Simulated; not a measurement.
Cell of ZrS2 on SnS2 (SnS2 octahedral (1T); ZrS2 octahedral (1T); facing atoms over hollows or bridges; layers strained to one cell), with its geometry taken from a PBE+D3(BJ) run:

```yaml
crystal:
  lattice:
    - [3.66429, 0.00000, 0.00000]
    - [-1.83214, 3.17337, 0.00000]
    - [0.00000, 0.00000, 26.96000]
  atoms:
    - { symbol: S, position: [0.66667, 0.33333, 0.33790] }
    - { symbol: Sn, position: [0.00000, 0.00000, 0.39290] }
    - { symbol: S, position: [0.33333, 0.66667, 0.44784] }
    - { symbol: S, position: [0.00000, 0.00000, 0.55449] }
    - { symbol: Zr, position: [0.66667, 0.33333, 0.60820] }
    - { symbol: S, position: [0.33333, 0.66667, 0.66201] }
```

Method: PBE+D3(BJ) with spin-orbit coupling (plane waves to 420 eV, PAW).  Its k-point mesh 9×9×1, Fermi–Dirac width 0.01 eV. A dipole correction is on.

Problem. Give the plane-averaged electrostatic potential energy of an electron along the normal (the smooth PAW potential), about its mean over the cell, from 5 Å under the lowest atom to 5 Å over the highest.

Solution. 
```csv
z (Å),V (eV)
4.212,3.75
4.493,3.75
4.774,3.75
5.195,3.75
5.476,3.75
5.757,3.75
6.038,3.75
6.459,3.74
6.740,3.72
7.021,3.69
7.302,3.61
7.723,3.23
8.004,2.49
8.285,0.69
8.565,-3.03
8.987,-6.81
9.268,-7.63
9.548,-7.72
9.829,-7.32
10.250,-5.44
10.531,-3.86
10.812,-4.58
11.093,-6.49
11.374,-7.40
11.795,-7.80
12.076,-7.29
12.357,-5.94
12.637,-2.80
13.059,1.81
13.340,2.74
13.620,2.84
13.901,2.17
14.322,-1.79
14.603,-5.31
14.884,-7.07
15.165,-8.02
15.586,-8.35
15.867,-10.75
16.148,-14.48
16.429,-15.84
16.710,-13.73
17.131,-8.59
17.412,-8.20
17.692,-7.79
17.973,-6.72
18.395,-2.84
18.675,0.84
18.956,2.59
19.237,3.30
19.658,3.66
19.939,3.73
20.220,3.76
20.501,3.77
20.922,3.78
21.203,3.78
21.484,3.78
21.765,3.78
22.186,3.78
22.467,3.78
22.747,3.78
```
